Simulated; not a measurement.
F on the 1x1 (0001) surface of W2C (cut with top plane 3 W), one in a 1x1 cell, energies for each (23.8 Å²). Energies are against ½ F2(g), without zero-point or thermal terms; each row is named by its start.

Host crystal: W2C, a metal or without a clear band gap (PBE).

The numbers are results of PBE (plane waves to 420 eV, PAW), not measurements.

Slab: 18 atoms, 7.0 Å thick at the start under the adsorbate (thin: gaps and levels are the slab's own); k 6x6x1, smearing 0.1 eV, dipole-corrected; 8 atoms held, the rest relaxed; each run with such symmetry as its start has; no spin, no spin-orbit, no U, no dispersion correction.

A negative adsorption energy means that the adsorbate is more stable on the surface than in its reference. Starts that drift may end in the same place. Heights count from the host atoms within 0.3 Å of the top one.

| starting site | E_ads (eV) | height (Å) | nearest host atom (Å) | bonded to | Δ work function (eV) | lateral drift (Å) |
|---|---|---|---|---|---|---|
| top W | -3.78 | 2.07 | W 1.90 | W | 0.73 | 0.1 |
| over C at depth 1.1 Å | ? | 1.55 | W 2.34 | 3 W | ? | 0.0 |
| hollow W-W-W over W at depth 2.3 Å | ? | 1.39 | W 2.27 | 3 W | -0.18 | 0.0 |
| hollow W-W-W over C at depth 3.5 Å | -3.71 | 1.54 | W 2.26 | 3 W | -0.19 | 0.0 |
| bridge W-W (span 2.9 Å) | -3.71 | 1.54 | W 2.26 | 3 W | -0.18 | 0.8 |

Some entries are withheld; supply them.


- over C at depth 1.1 Å, E_ads (eV): -3.31
- over C at depth 1.1 Å, Δ work function (eV): 0.01
- hollow W-W-W over W at depth 2.3 Å, E_ads (eV): -3.56
